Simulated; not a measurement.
**Pressure series in hypothetical zinc blende LaN**

The reference is LaN in the zinc blende structure (space group F-43m, No. 216; a = 5.546 Å; a hypothetical phase, not in the database extracts checked).

Cell and atoms are relaxed at each pressure.

Levels (PAW): PBEsol (420 eV, no SOC); HSE06 (420 eV, spin-orbit coupling left out).

Band gaps by level, all at the geometries relaxed with PBEsol:

| case | PBEsol | HSE06 |
|---|---|---|
| base | 1.07 eV | 2.20 eV |
| pressure −2 GPa | 1.06 eV | ? |
| pressure −1 GPa | 1.06 eV | ? |
| pressure 0.3 GPa | 1.07 eV | 2.20 eV |
| pressure 1.5 GPa | 1.07 eV | ? |
| pressure 5 GPa | 1.08 eV | ? |
| pressure 7.5 GPa | 1.08 eV | 2.25 eV |
| pressure 10 GPa | 1.08 eV | 2.26 eV |

Complete the table.


- pressure −2 GPa, HSE06: 2.18 eV
- pressure −1 GPa, HSE06: 2.19 eV
- pressure 1.5 GPa, HSE06: 2.21 eV
- pressure 5 GPa, HSE06: 2.24 eV

Single points use the geometry relaxed with PBEsol. HSE06 was sampled on its mesh, a few special points and the semilocal edge points, so its gap is an upper bound. Load acts through the strain it causes; cell and atoms are relaxed under it. No phonon test of stability was made. Competing high-pressure phases were not computed.
